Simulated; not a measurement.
**Response to strain in ZrN**

Take ZrN in the rock salt structure (space group Fm-3m, No. 225; a = 4.586 Å; relaxed with 0.1 eV smearing) as the base. Axes: x, y, z lie along the cube axes.

Strains are applied to the cell and any free atomic positions relax; under biaxial strain the out-of-plane vector relaxes too.

The values are results of r2SCAN, no spin-orbit coupling, not measurements.

Candidates:
(a) isotropic strain −5.87 %
(b) tensor shear ε_yz = +1.47 %
(c) uniaxial strain ε_zz = −0.78 %
(d) isotropic strain +0.53 %
(e) biaxial strain −1.04 %, plane normal [001], relaxed out of plane

Notes on the quantities. energy relative to the base: free energy F.

Task: Order them by energy relative to the base, highest first.

Result: (a) isotropic strain −5.87 % (+0.372 eV/atom), (e) biaxial strain −1.04 %, plane normal [001], relaxed out of plane (+5.3 meV/atom), (b) tensor shear ε_yz = +1.47 % (+4.2 meV/atom), (d) isotropic strain +0.53 % (+2.5 meV/atom), (c) uniaxial strain ε_zz = −0.78 % (+1.3 meV/atom)

No phonon test of stability was made. The final runs are not spin-polarised. An odd electron count without spin: ZrN.
